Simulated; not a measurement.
The parent structure is MgSe in the rock salt structure (space group Fm-3m, No. 225; a = 5.508 Å). Axes: x, y, z lie along the cube axes.

Structures relaxed with PBE, PAW, 420 eV (no spin-orbit coupling).

Base:

Simulated powder pattern, Co Kα, λ = 1.79026 Å (kinematic, ideal powder, no thermal factors, no anomalous dispersion; the 14 strongest lines at most, above 2 %, up to 2θ = 90°):

| 2θ (°) | I/Imax (%) | hkl |
|---|---|---|
| 32.70 | 52 | (111) |
| 37.93 | 100 | (200) |
| 54.73 | 70 | (220) |
| 65.23 | 22 | (311) |
| 68.52 | 24 | (222) |
| 81.09 | 11 | (400) |

After one change:

Simulated powder pattern, Co Kα, λ = 1.79026 Å (kinematic, ideal powder, no thermal factors, no anomalous dispersion; the 14 strongest lines at most, above 2 %, up to 2θ = 90°):

```tsv
2θ (°)	I/Imax (%)
32.57	26
32.83	26
37.94	100
54.39	12
54.73	46
55.07	11
65.01	7.4
65.16	3.7
65.31	3.6
65.46	7.2
68.23	12
68.82	12
81.09	11
```

### Question
Name the change that was made.
A. tensor shear ε_xy = +2.00 %
B. tensor shear ε_xy = +0.86 %
C. tensor shear ε_xy = +0.57 %
D. tensor shear ε_xy = +0.29 %

### Answer
C, tensor shear ε_xy = +0.57 %. Its volume per atom is 20.89 Å³ against 20.89 Å³, and its space group is Immm (No. 71).

The cells carry an imposed strain or load. Stability against distortions was not tested.
